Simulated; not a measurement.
Formation energy of NbN (rock salt, Fm-3m) from the elements: levels of theory

This concerns the formation energy of NbN (rock salt, Fm-3m) from the elements. Reaction: Nb (bcc) + 1/2 N2 (gas) → NbN (rock salt). A negative value means that the right-hand side lies lower. The value is per atom of the solid.

NbN (rock salt, Fm-3m), 2 atoms in the cell; metallic (partly filled levels) with PBE; spin state with PBE: run without spin. Conventional cell: a = b = c = 4.422 Å, α = β = γ = 90.00°.

Method: PAW, neutral cells at 0 K with nuclei at rest, on structures from PBE. The program runs with its default PAW set. Other levels take these structures, unless marked own geometry. The lattices are those relaxed with PBE, so at other levels the solids can be strained, which adds to the spread. A dispersion term (D3(BJ), or D4 for r2SCAN) was computed beside these levels and is taken off wherever the name lacks it. The d electrons get no Hubbard U.

| Functional | value (eV/atom) |
|---|---|
| PBE | -0.96 |
| PBE+D3(BJ) | -1.09 |
| LDA | -1.36 |
| PBEsol | ___ |
| RPBE | -0.78 |
| r2SCAN+D4 | -1.19 |
| r2SCAN (own geometry) | ___ |

**Question.** Some entries are withheld; supply them.

**Answer.** 
- PBEsol, value (eV/atom): -1.16
- r2SCAN (own geometry), value (eV/atom): -1.10

The levels span 0.58 eV/atom, from LDA (-1.36) to RPBE (-0.78).

Rough cost of one single point on NbN (rock salt), against PBEsol's on the same shared machine and with each level's own mesh and cutoff: r2SCAN about 2 times.
